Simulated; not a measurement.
Levels about the gap of amorphous Si$_{24}$O$_{48}$Co (73 atoms in a cell of 1051 Å³, 2.37 g/cm³; zone centre alone, so wide bands show as single levels with stretches between that a denser mesh fills), at the geometry that PBE relaxed, where it gives -0.1 GPa on a denser mesh. The participation number counts the atoms over which a state spreads; weights are charges in smoothed Voronoi cells. The levels come from a single point, so bond lengths are those of that geometry. Method of the levels: PBE, scalar-relativistic without spin-orbit coupling. Sampling: the zone centre alone; Fermi-Dirac width 0.01 eV; collinear spin, started from moments on atoms; no Hubbard U, and no other spin state was tried (at the end a net moment of 1.0 μB, one unpaired electron in a cell with a single Co atom). In the spin-polarised cell the level spacing at the Fermi energy can part levels of unlike spin. At PBE the levels at the filled edge of the gap are localised on the Co atom (mostly its 3d states), not band tails of the glass.

Preparation: random packing, a CHGNet melt and quench, and a DFT relaxation. O atoms were pushed apart under 1.9 Å during the dynamics, to hinder bonds among them. The hot cell started wider than the set density and was brought back towards it in steps. It is the lowest in DFT energy of 2 quenches. It is a model cell: composition and starting density were chosen by hand, and all elements were melted together. No dispersion term was used. Its density started from a set value of 2.27 and ended at 2.37 g/cm³. The quench (nominally 480 K/ps over its main leg) was far faster than any real one, so the model tends to hold more defects than a real film. One small periodic cell is one sample of the glass; other quenches scatter about these values. Volume and shape were free in the relaxation. On a 2×2×2 Γ-centred mesh force components of up to 0.16 eV/Å stay, since the relaxation ran on the zone centre alone.

```csv
"E - E(highest filled), eV",filling,spin,participation number,largest on,weight Co,weight O,weight Si
-0.83,filled,up,1.3,"Co, 4 neighbours",0.87,0.09,0.04
-0.69,filled,up,1.6,"Co, 4 neighbours",0.79,0.18,0.03
-0.56,filled,up,1.4,"Co, 4 neighbours",0.85,0.13,0.02
-0.50,filled,dn,1.5,"Co, 4 neighbours",0.81,0.13,0.06
-0.34,filled,dn,2.1,"Co, 4 neighbours",0.68,0.22,0.10
-0.16,filled,dn,1.4,"Co, 4 neighbours",0.85,0.11,0.05
0.00,filled,dn,1.4,"Co, 4 neighbours",0.86,0.12,0.02
0.98,empty,up,38.9,"Co, 4 neighbours",0.12,0.63,0.26
1.04,empty,dn,9.9,"Co, 4 neighbours",0.31,0.50,0.20
1.49,empty,dn,2.6,"Co, 4 neighbours",0.61,0.29,0.10
1.97,empty,up,13.8,"Co, 4 neighbours",0.21,0.52,0.26
2.06,empty,dn,7.7,"Co, 4 neighbours",0.33,0.44,0.23
2.50,empty,up,37.2,"Si, 4 neighbours",0.02,0.60,0.38
2.50,empty,dn,38.3,"Si, 4 neighbours",0.04,0.59,0.37
```

Most localised among these is the filled level at -0.83 eV, on a Co atom, which has 4 neighbours (O 1.96 Å, O 2.01 Å, O 2.26 Å, Si 2.41 Å).
